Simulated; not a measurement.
By hand: formation energy of Mg3SiO (anti-perovskite, Pm-3m) from the elements

This concerns the formation energy of Mg3SiO (anti-perovskite, Pm-3m) from the elements. Reaction: Si (diamond) + 3 Mg (hcp) + 1/2 O2 (gas) → Mg3SiO (anti-perovskite). The sign is products less reactants. The value is per atom of the solid.

Mg3SiO (anti-perovskite, Pm-3m), 5 atoms in the cell; this is a structure built by hand that this text hasn't matched to a measured one. Conventional cell: a = b = c = 4.221 Å, α = β = γ = 90.00°.

Setting: static, neutral cells (PAW) whose structures rest at the PBE level. The program runs with its default PAW set. Other levels take these structures. The lattices are those relaxed with PBE, so at other levels the solids can be strained, which adds to the spread. A dispersion term (D3(BJ), or D4 for r2SCAN) was computed beside these levels and is taken off wherever the name lacks it.

Total energies of the cells in eV, at zero smearing width. They compare only within one column; the weights balance every element.

```csv
cell,atoms,weight,r2SCAN,LDA
Mg3SiO (anti-perovskite),5,+2,-6989.79817,-6871.52378
Si (diamond),2,−1,-1278.13039,-1217.27963
Mg (hcp),2,−3,-3852.81142,-3803.18790
O2 (gas),2,−1,-1131.96020,-1104.69203
```

r2SCAN: 2 × (-6989.79817) − (-1278.13039) − 3 × (-3852.81142) − (-1131.96020) = -11.072 eV; dividing by 10 atoms gives -1.11 eV/atom.

LDA: 2 × (-6871.52378) − (-1217.27963) − 3 × (-3803.18790) − (-1104.69203) = -11.512 eV; dividing by 10 atoms gives -1.15 eV/atom.

What follows from the r2SCAN value: A formula unit of Mg3SiO has 5 atoms, so it forms with -1.1072 × 5 = -5.536 eV, or -534.1 kJ/mol at 96.485 kJ/mol per eV.
